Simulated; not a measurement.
Several settings converged on a (110) slab of ZnS (cut from a parent of space group no. 216; 12 atoms in the cell)

```xyz
12
Lattice="5.4371 0.0000 0.0000 0.0000 3.8446 0.0000 0.0000 0.0000 23.6114" Properties=species:S:1:pos:R:3 pbc="T T T"
S      1.3593     0.9611     7.0000
S      4.0778     2.8834     8.9223
S      1.3593     0.9611    10.8446
S      4.0778     2.8834    12.7669
S      1.3593     0.9611    14.6891
S      4.0778     2.8834    16.6114
Zn     0.0000     0.9611     8.9223
Zn     2.7185     2.8834     7.0000
Zn     0.0000     0.9611    12.7669
Zn     2.7185     2.8834    10.8446
Zn     0.0000     0.9611    16.6114
Zn     2.7185     2.8834    14.6891
```

Base method: PBE (plane waves, PAW).

Base settings: basis.ecutwfc = 420 eV; kpoints.mp_grid.grid = 3 5 1; hamiltonian.xc = pbe; hamiltonian.pseudopotentials = {kind: paw} (the program's default PAW files); scf.occupations.method = fermi_dirac; scf.occupations.width = 0.02 eV.

The count of work is k-points × plane waves × bands × iterations; it is no time. Core times come from one kind of shared machine, to one figure; runs under 30 s give none.

**The vacuum**

The mesh stays at the base's, so the ladder's end is converged at best in this setting alone.

Only quantities that move along the ladder and can be compared are tabulated.

```tsv
vacuum between outermost atoms (Å)	free energy less the last step's (meV/atom)	largest difference of a force vector from the last step's (eV/Å)	gap on the mesh (eV)	count of work / last
3.0	-51.54	0.953	1.571	0.32
4.0	-9.92	0.183	1.448	0.39
5.0	-2.21	0.033	1.480	0.41
6.0	-0.58	0.008	1.527	0.45
7.0	-0.16	0.002	1.560	0.42
8.0	-0.05	0.001	1.578	0.45
10.0	0.00	0.000	1.589	0.50
12.0	0.00	0.000	1.591	0.55
14.0	0.00	0.000	1.591	0.60
17.0	0.00	0.000	1.591	0.67
20.0	0.00	0.000	1.591	0.75
25.0	0.00	0.000	1.591	0.87
30.0	0.00	0.000	1.591	1.0
```

Smallest vacuum between outermost atoms (Å) that holds the forces within 0.02 eV/Å of the last step, with all finer ones: 6.0, at 0.45 of the last step's count of work; the step before is off by 0.033 eV/Å.

Smallest vacuum between outermost atoms (Å) that holds the free energy within 0.5 meV/atom of the last step, with all finer ones: 7.0, at 0.42 of the last step's count of work; the step before is off by 0.58 meV/atom.

Smallest vacuum between outermost atoms (Å) that holds the gap on the mesh within 0.01 eV of the last step, with all finer ones: 10.0; the step before is off by 0.013 eV.

**The plane-wave cutoff**

The mesh stays at the base's, so the ladder's end is converged at best in this setting alone.

Only quantities that move along the ladder and can be compared are tabulated.

| basis.ecutwfc | free energy less the last step's (meV/atom) | largest difference of a force vector from the last step's (eV/Å) | gap on the mesh (eV) | count of work / last |
|---|---|---|---|---|
| 210 eV | 2450.37 | 0.049 | 1.794 | 0.14 |
| 250 eV | 586.31 | 0.091 | 1.666 | 0.18 |
| 295 eV | 80.48 | 0.027 | 1.607 | 0.21 |
| 355 eV | 5.66 | 0.006 | 1.590 | 0.28 |
| 420 eV | 1.59 | 0.001 | 1.591 | 0.35 |
| 505 eV | 0.25 | 0.000 | 1.592 | 0.46 |
| 630 eV | 0.04 | 0.000 | 1.592 | 0.65 |
| 840 eV | 0.00 | 0.000 | 1.592 | 1.0 |

Coarsest basis.ecutwfc that holds the gap on the mesh within 0.01 eV of the last step, with all finer ones: 355 eV, at 0.28 of the last step's count of work; the step before is off by 0.015 eV.

Coarsest basis.ecutwfc that holds the free energy within 1 meV/atom of the last step, with all finer ones: 505 eV; the step before is off by 1.6 meV/atom.

Coarsest basis.ecutwfc that holds the forces within 0.005 eV/Å of the last step, with all finer ones: 420 eV, at 0.35 of the last step's count of work; the step before is off by 0.006 eV/Å.

**The depth of the relaxed slab**

On a (110) slab of ZnS (cut from a parent of space group no. 216; 4 atoms in the cell), and deeper slabs.

In this ladder: relax = atoms; relax.f_tol = 0.02 eV/Å.

Surface energy = (E_slab − N e_bulk)/2A, with e_bulk from the bulk crystal on its finest mesh (286 k-points); errors per atom of slab and bulk, whose meshes differ, grow with N.

The mesh stays at the base's, so the ladder's end is converged at best in this setting alone.

Only quantities that move along the ladder and can be compared are tabulated.

| atoms | surface energy (J/m²) | gap on the mesh (eV) | relaxation steps | core time / last (rough) |
|---|---|---|---|---|
| 4 | 0.317 | 2.811 | 6 | – |
| 8 | 0.413 | 2.419 | 7 | 0.4 |
| 16 | 0.424 | 2.228 | 5 | 0.7 |
| 20 | 0.426 | 2.184 | 5 | 1 |

Smallest size that holds the surface energy within 0.05 J/m² of the last step, with all finer ones: 8, at about 0.4 of the last step's time; the step before is off by 0.11 J/m².

Smallest size that holds the gap on the mesh within 0.1 eV of the last step, with all finer ones: 16; the step before is off by 0.23 eV.

On the base run: the starting cell has typed, rounded lattice constants, without a prior relaxation at this level. The slab is cut from that crystal, and its faces are unrelaxed. Its lattice was rescaled by up to half a per cent. Spin polarisation is off, though cut faces can carry moments; a gap of a slab can lie between surface states. In the base run, forces exceed 1 eV/Å.

Left out of this page: 1 run of the series outside the window shown, repeating another row's setting, or not comparable.

Keys are those of the program.
